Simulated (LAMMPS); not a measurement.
Symmetric tilt boundaries about [1-10] in Si (diamond structure) at 0 K, each the lowest of many starting structures.

Level of theory: classical force field (static), pair style meam, file AlSiMgCuFe.meam; code LAMMPS.

```csv
rotation (°),energy,Σ,excess volume,plane
38.9,1.02 J/m²,9,0.33 Å,(114)
50.5,0.871 J/m²,11,0.27 Å,(113)
70.5,0.896 J/m²,3,0.35 Å,(112)
130,0.790 J/m²,11,0.17 Å,(332)
```

Caution (row 130): the lowest energy was reached by under three starts, so a lower structure may have been missed.
